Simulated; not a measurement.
A run: a single point on Mg2Sn with a change (biaxial strain −0.80 %, plane normal [001], relaxed out of plane), its geometry relaxed with PBEsol; r2SCAN, without spin-orbit coupling.

Input:

Input:
```yaml
crystal:
  lattice:
    - [4.7320087515, 0, 0]
    - [0, 4.7320087515, 0]
    - [2.3660043758, -2.3660043758, 3.3928180494]
  atoms:
    - { symbol: Sn, position: [0, 0, 0] }
    - { symbol: Mg, position: [0.75, 0.75, 0.5] }
    - { symbol: Mg, position: [0.25, 0.25, 0.5] }
basis: { ecutwfc: 500, ecutrho_ratio: 4, xc_grid: 4, fft_grid_basis: typed }
kpoints: { mp_grid: { grid: [12, 12, 12] } }
hamiltonian:
  xc: r2scan
  dispersion: none
  pseudopotentials: { kind: paw }
scf: { occupations: { method: fermi_dirac, width: 0.05 }, convergence: { dr2_threshold: 0.0000000003 } }
output: { forces: true, stress: true }
checkpoint: { write: state.ck, write_every: 1000 }
```

Output (explanatory and most iteration lines left out):

```
Pseudopotential: Sn, paw, valence charge 14
Pseudopotential: Mg, paw, valence charge 10
Crystal: 3 atoms, lattice volume = 75.972 Å³
Basis set: ecut = 500 eV, 1925 PW (Γ), exchange–correlation on 144×144×144 points (64 copies of the dense FFT grid, shifted against one another)
Bands: 21, of which v1, the nominal top of the filled ones, is band 17 counted from 1 (16 counted from 0)
Symmetry: 16 space group operations
Space group: I4/mmm (ITA 139), of the structure as read, at distance tolerance 4.2e-5 Å
k-points: 163 of 1728
Functional: x = r2scan, c = r2scan; τ floored in thin density (d = 2e-4 eV/Å³)
SCF iter   1: F=—  HF=-9892.208657 eV  |F-HF|=—  |Δ(HF+E_count)|=         —  Δρ=5.81e-3  dr2=1.07e-2  dr2_τ=5.70e-3  ethr=1.77e-3  ⟨swp⟩=6.2  Hψ=16473  notcnv=0
SCF iter   2: F=—  HF=-9892.232460 eV  |F-HF|=—  |Δ(HF+E_count)|=   2.38e-2  Δρ=2.42e-3  dr2=3.08e-3  dr2_τ=6.98e-5  ethr=3.15e-5  ⟨swp⟩=2.0  Hψ=8150  notcnv=0
SCF 1 converged in 7 iterations: F = -9892.232922 eV  dr2 = 1.49e-10
SCF converged after 7 iterations
Free energy (F): -9892.232922 eV
Internal energy: -9892.232500 eV  (E = F + TS)
E sigma→0 (E₀):  -9892.232711 eV
Entropy (-TS):   -0.000423 eV (-0.141 meV/atom)
Fermi energy:    7.224651 eV
--- Forces (eV/Å), atoms counted from 1 ---
  atom   1  Sn     0.00000000    -0.00000000     0.00000000
  atom   2  Mg    -0.00000000    -0.00000000    -0.00000000
  atom   3  Mg     0.00000000     0.00000000     0.00000000
--- Stress (GPa, compression-positive) ---
        1.114885      -0.000000      -0.000000
       -0.000000       1.114885       0.000000
       -0.000000       0.000000       0.219909
  P = ⅓ Tr σ = 0.8166 GPa (8.166 kbar)
```

Single points use the geometry relaxed with PBEsol. Stability against distortions was not tested. The cell was made from Mg2Sn (space group Fm-3m, No. 225) by this change: biaxial strain −0.80 %, plane normal [001], relaxed out of plane.
